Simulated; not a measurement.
# Step by step: formation energy of MgHClO (P2₁/m) from the elements

Subject: the formation energy of MgHClO (P2₁/m) from the elements. Reaction: Mg (hcp) + 1/2 Cl2 (gas) + 1/2 H2 (gas) + 1/2 O2 (gas) → MgHClO (P2₁/m). The sign is products less reactants. The value is per atom of the solid.

MgHClO (P2₁/m), 8 atoms in the cell; this is a structure built by hand that this text hasn't matched to a measured one. Conventional cell: a = 5.8533 Å, b = 3.3894 Å, c = 5.9384 Å, α = γ = 90.00°, β = 108.99°.

The program with PAW potentials; structures come from PBE+D3(BJ) relaxations, nuclei static, no net charge. The program runs with its default PAW set. Other levels take these structures. The lattices are those relaxed with PBE+D3(BJ), so at other levels the solids can be strained, which adds to the spread. A dispersion term (D3(BJ), or D4 for r2SCAN) was computed beside these levels and is taken off wherever the name lacks it.

Total energies of the cells in eV, at zero smearing width. They compare only within one column; the weights balance every element.

| cell | atoms | weight | PBE | LDA |
|---|---|---|---|---|
| MgHClO (P2₁/m) | 8 | +1 | -7182.93282 | -7043.11953 |
| Mg (hcp) | 2 | −1 | -3847.59020 | -3803.20682 |
| Cl2 (gas) | 2 | −1 | -2158.88836 | -2087.52179 |
| H2 (gas) | 2 | −1 | -31.74439 | -30.95272 |
| O2 (gas) | 2 | −1 | -1129.93688 | -1104.69203 |

PBE: (-7182.93282) − (-3847.59020) − (-2158.88836) − (-31.74439) − (-1129.93688) = -14.773 eV; dividing by 8 atoms gives -1.85 eV/atom.

LDA: (-7043.11953) − (-3803.20682) − (-2087.52179) − (-30.95272) − (-1104.69203) = -16.746 eV; dividing by 8 atoms gives -2.09 eV/atom.

What follows from the PBE value: A formula unit of MgHClO has 4 atoms, so it forms with -1.8466 × 4 = -7.386 eV, or -712.6 kJ/mol at 96.485 kJ/mol per eV.
